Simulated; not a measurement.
Base system: HfC in the rock salt structure (space group Fm-3m, No. 225; a = 4.651 Å; relaxed with 0.1 eV smearing). Axes: x, y, z lie along the cube axes.

Computed with Kohn–Sham DFT with the PBE functional, run with PAW and 420 eV plane waves, without spin-orbit coupling.

One change was made to it. Results:

The energy rises by 1.7 meV/atom; the shortest interatomic distance shrinks by 0.010 Å to 2.315 Å; the pressure goes from zero to 3.3 GPa; the space group remains Fm-3m (No. 225).

Which of these changes matches the shifts?
A. uniaxial strain ε_xx = −3.41 %
B. isotropic strain −0.45 %
C. 0.5 GPa uniaxial tension along z
D. uniaxial strain ε_yy = −1.02 %

B, isotropic strain −0.45 %. For comparison, the energy relative to the base in the other runs: uniaxial strain ε_yy = −1.02 % gives +2.1 meV/atom; uniaxial strain ε_xx = −3.41 % gives +26 meV/atom; 0.5 GPa uniaxial tension along z gives 0.0 meV/atom.

Only the symmetry that the load breaks is released, and stability is untested.
